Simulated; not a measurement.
Abridged output:

```
Pseudopotential: Si, paw, valence charge 4
Pseudopotential: Mg, paw, valence charge 10
Crystal: 3 atoms, lattice volume = 63.290 Å³
Basis set: ecut = 500 eV, 1635 PW (Γ), exchange–correlation on 144×144×144 points (64 copies of the dense FFT grid, shifted against one another)
Bands: 16, of which v1, the nominal top of the filled ones, is band 12 counted from 1 (11 counted from 0)
Symmetry: 8 space group operations
k-points: 343 of 2197
Functional: x = r2scan, c = r2scan; τ floored in thin density (d = 2e-4 eV/Å³)
SCF iter   1: F=—  HF=-4492.468486 eV  |F-HF|=—  |Δ(HF+E_count)|=         —  Δρ=6.92e-3  dr2=2.49e-2  dr2_τ=5.08e-3  ethr=1.77e-3  ⟨swp⟩=5.8  Hψ=30442  notcnv=0
SCF iter   2: F=—  HF=-4492.489313 eV  |F-HF|=—  |Δ(HF+E_count)|=   2.08e-2  Δρ=2.00e-3  dr2=1.56e-3  dr2_τ=6.79e-5  ethr=1.04e-4  ⟨swp⟩=2.1  Hψ=13354  notcnv=0
SCF 1 converged in 7 iterations: F = -4492.489482 eV  dr2 = 3.08e-12
SCF converged after 7 iterations
Free energy (F): -4492.489482 eV
Internal energy: -4492.489422 eV  (E = F + TS)
E sigma→0 (E₀):  -4492.489452 eV
Entropy (-TS):   -0.000059 eV (-0.020 meV/atom)
Fermi energy:    6.164177 eV
--- Forces (eV/Å), atoms counted from 1 ---
  atom   1  Si     0.00000000     0.00000000    -0.00000000
  atom   2  Mg     0.00000000     0.00000000    -0.00323091
  atom   3  Mg     0.00000000    -0.00000000     0.00323091
--- Stress (GPa, compression-positive) ---
        0.338611       0.464477       0.000000
        0.464477       0.338611      -0.000000
        0.000000      -0.000000       0.338043
  P = ⅓ Tr σ = 0.3384 GPa (3.384 kbar)
```

**Question.** What was computed, and what are the main results?

**Answer.** Mg2Si, 3 atoms in the cell, with Kohn–Sham DFT with the r2SCAN functional, run with PAW and 500 eV plane waves, without spin-orbit coupling. The last SCF converged to F = -4492.489482 eV, or -1497.4965 eV per atom, at a pressure of 0.34 GPa. The total energy compares only with runs of the same code, potentials and settings.

Single points use the geometry relaxed with PBEsol. The cells carry an imposed strain or load. Stability against distortions was not tested. The cell was made from Mg2Si (space group Fm-3m, No. 225) by this change: tensor shear ε_xy = −0.46 %.
